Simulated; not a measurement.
Starting structure for the (111)A surface of zinc-blende BN, from a spin-polarised start, B-terminated, 2x2 B vacancy (bottom of the slab: 3 H on 4 bottom sites).

```
CELL_PARAMETERS angstrom
      5.12629     0.00000     0.00000
     -2.56315     4.43950     0.00000
      0.00000     0.00000    26.00000
ATOMIC_POSITIONS crystal
  N  0.00000 0.00000 0.34972
  N  0.50000 0.00000 0.34972
  N  0.00000 0.50000 0.34972
  N  0.50000 0.50000 0.34972
  B  0.33333 0.16667 0.36985
  B  0.83333 0.16667 0.36985
  B  0.33333 0.66667 0.36985
  B  0.83333 0.66667 0.36985
  N  0.33333 0.16667 0.43022
  N  0.83333 0.16667 0.43022
  N  0.33333 0.66667 0.43022
  N  0.83333 0.66667 0.43022
  B  0.16667 0.33333 0.45034
  B  0.66667 0.33333 0.45034
  B  0.16667 0.83333 0.45034
  B  0.66667 0.83333 0.45034
  N  0.16667 0.33333 0.51071
  N  0.66667 0.33333 0.51071
  N  0.16667 0.83333 0.51071
  N  0.66667 0.83333 0.51071
  B  0.00000 0.00000 0.53083
  B  0.50000 0.00000 0.53083
  B  0.00000 0.50000 0.53083
  B  0.50000 0.50000 0.53083
  N  0.00000 0.00000 0.59120
  N  0.50000 0.00000 0.59120
  N  0.00000 0.50000 0.59120
  N  0.50000 0.50000 0.59120
  B  0.33333 0.16667 0.61132
  B  0.83333 0.16667 0.61132
  B  0.33333 0.66667 0.61132
  B  0.83333 0.66667 0.61132
  N  0.33333 0.16667 0.67169
  N  0.83333 0.16667 0.67169
  N  0.33333 0.66667 0.67169
  N  0.83333 0.66667 0.67169
  B  0.66667 0.33333 0.69182
  B  0.16667 0.83333 0.69182
  B  0.66667 0.83333 0.69182
  H  0.00000 0.00000 0.30818
  H  0.50000 0.00000 0.30818
  H  0.00000 0.50000 0.30818
```

Level of theory: PBE (plane waves to 420 eV, PAW).

Set-up: 42 atoms, 10.0 Å thick at the start with caps and adatoms (thin: gaps and levels are the slab's own); mesh 5x5x1; 0.025 eV smearing; dipole correction on; 8 atoms held, the rest relaxed; start symmetry kept, larger cells not searched; spin-polarised from one start with parallel moments (other orders not tried), no spin-orbit, no U. Held atoms (counted from 1): 9, 10, 11, 12, 13, 14, 15, 16.

Problem. Which atoms move most when this structure relaxes, how far, and what energy is gained?

Solution. the energy falls by 4.52 eV. The run ends with a moment of 0.0 μB a cell. It is one candidate, not shown to be the stable structure of the face. Moves over a fifth of the largest (Å, atoms counted from 1):

```tsv
atom	Δx	Δy	Δz
B37	0.00	-0.07	-0.31
B38	0.06	0.03	-0.31
B39	-0.06	0.03	-0.31
H40	-0.02	0.01	0.09
H41	0.02	0.01	0.09
H42	0.00	-0.02	0.09
N34	-0.04	-0.02	0.05
N33	0.04	-0.02	0.04
N35	0.00	0.05	0.04
```

Path of the relaxation:

```json
[
 {"step": "1", "E − E_final (eV)": "4.518"},
 {"step": "2", "E − E_final (eV)": "0.944"},
 {"step": "3", "E − E_final (eV)": "0.644"},
 {"step": "4", "E − E_final (eV)": "0.085"},
 {"step": "5", "E − E_final (eV)": "0.007"},
 {"step": "6", "E − E_final (eV)": "0.001"},
 {"step": "7", "E − E_final (eV)": "0.000"},
 {"step": "8", "E − E_final (eV)": "0.000"}
]
```
